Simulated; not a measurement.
# Ga(N,As): Ga8As3N5

A 16-atom cell of Ga(N,As) started in the wurtzite structure, site fractions N 0.625, As 0.375, short-range order -0.07 among the nearest mixed sites (0 is random, a negative value favours unlike neighbours), space group P1 at the end.

The mixing enthalpy is taken against the end members in the wurtzite type (which need not be the stable form of GaAs), relaxed in the same cell and mesh.

The numbers are results of PBE (plane waves to 420 eV, PAW), not measurements. Spin–orbit coupling is left out; PBE gaps are too small against experiment. Its k-point mesh 3×4×4, Fermi–Dirac width 0.01 eV.

| Item | Value |
|---|---|
| volume per atom | 15.40 Å³ |
| Ga–N bonds (within 1.22 times the sum of covalent radii) | 2.030 Å on average, from 1.952 to 2.159 (20) |
| As–Ga bonds (within 1.22 times the sum of covalent radii) | 2.419 Å on average, from 2.397 to 2.461 (12) |
| mixing enthalpy per site of the mixed sublattice | 412 meV |
| departure of the mean lattice parameter from Vegard's line | -0.4 % |
| PBE gap over the mesh and listed points off it | 0.38 eV |
| gap bowing from this cell (PBE) | 3.2 eV |

```xyz
16
Lattice="7.1689 0.0153 0.0060 0.0128 6.0193 0.0083 0.0044 0.0077 5.7090" Properties=species:S:1:pos:R:3 pbc="T T T"
Ga    -0.3319     1.7690    -0.2652
Ga     3.7897     2.1870     0.1540
Ga     2.0952     4.7966     0.1787
Ga     5.1172     5.1883     0.1735
Ga     2.1167     0.8996     2.5786
Ga     5.1161     0.9178     3.0013
Ga     3.6420     3.9773     2.9752
Ga     0.0253     4.3690     2.6065
As    -0.0350     1.9578     2.1166
N      3.7012     2.0854     2.1707
N      2.0203     4.9494     2.1560
N      5.1995     5.0977     2.1966
As     1.8956     0.9959     4.9741
N      5.1241     0.9739     5.0127
N      3.7195     4.0105     5.0696
As    -0.0486     4.1251     5.0120
```
